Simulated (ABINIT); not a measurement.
Short convergence ladders for AgCl (I4mm, 2 atoms in the cell)

```yaml
crystal:
  lattice:
    - [0.00000, 2.76112, 2.76112]
    - [2.76112, 0.00000, 2.76112]
    - [2.76112, 2.76112, 0.00000]
  atoms:
    - { symbol: Ag, position: [0.00905, 0.00905, 0.99095] }
    - { symbol: Cl, position: [0.50000, 0.50000, 0.50000] }
```

Base method: PBE, PAW (JTH v2.0 PBE PAW) (plane waves; ABINIT).

Base settings: pseudos = [Ag.GGA_PBE-JTH.xml, Cl.GGA_PBE-JTH.xml]; ecut = 707 eV; pawecutdg = 1415 eV; pawxcdev = 0; occopt = 3; tsmear = 0.02 eV; ngkpt = 4 4 4; nshiftk = 1; shiftk = 0 0 0; potentials = JTH v2.0 PBE PAW.

The count of work is k-points × plane waves × bands × iterations; it is no time. Core times come from one kind of shared machine, to one figure; runs under 30 s give none.

**Shifted k-point meshes**

In this ladder: shiftk = 0.5 0.5 0.5.

Shifted meshes do not hold Γ, so a gap read on them misses any band edge there.

Only quantities that move along the ladder and can be compared are tabulated.

```tsv
ngkpt	free energy less the last step's (meV/atom)	gap on the mesh (eV)	count of work / last	core time / last (rough)
2 2 2	14.13	3.750	0.0025	–
4 4 4	0.01	1.850	0.017	–
6 6 6	0.00	1.360	0.054	0.06
8 8 8	0.00	1.169	0.13	0.1
10 10 10	0.00	1.077	0.23	0.2
12 12 12	0.00	1.026	0.40	0.4
13 13 13	0.00	0.986	0.51	0.5
16 16 16	0.00	0.974	1.0	1
```

Coarsest ngkpt that holds the free energy within 0.5 meV/atom of the last step, with all finer ones: 4 4 4, at 0.017 of the last step's count of work; the step before is off by 14 meV/atom.

**The SCF threshold**

In this ladder: tolvrs = default.

The mesh stays at the base's, so the ladder's end is converged at best in this setting alone.

Only quantities that move along the ladder and can be compared are tabulated.

```tsv
toldfe	pressure (GPa)	largest difference of a force vector from the last step's (eV/Å)	count of work / last
0.0037 Ha	2.61	0.009	0.27
0.00037 Ha	2.32	0.005	0.33
3.7e-05 Ha	2.47	0.001	0.40
3.7e-06 Ha	2.50	0.000	0.47
3.7e-07 Ha	2.52	0.000	0.53
3.7e-09 Ha	2.52	0.000	0.67
3.7e-12 Ha	2.52	0.000	0.80
3.7e-14 Ha	2.52	0.000	1.0
```

Coarsest toldfe that holds the pressure within 0.1 GPa of the last step, with all finer ones: 3.7e-05 Ha, at 0.40 of the last step's count of work; the step before is off by 0.20 GPa.

**The width of Fermi-Dirac smearing**

The mesh stays at the base's, so the ladder's end is converged at best in this setting alone.

Only quantities that move along the ladder and can be compared are tabulated.

```csv
tsmear,free energy less the last step's (meV/atom),pressure (GPa)
1 eV,-339.51,5.30
0.5 eV,-33.10,2.70
0.2 eV,-2.28,2.52
0.1 eV,0.00,2.52
```

Widest tsmear that holds the pressure within 0.5 GPa of the last step, with all finer ones: 0.5 eV; the step before is off by 2.8 GPa.

Widest tsmear that holds the free energy within 5 meV/atom of the last step, with all finer ones: 0.2 eV; the step before is off by 33 meV/atom.

On the base run: the starting cell has typed, rounded lattice constants, without a prior relaxation at this level. Its lattice was rescaled by up to half a per cent. One atom was moved a little off its site on purpose.
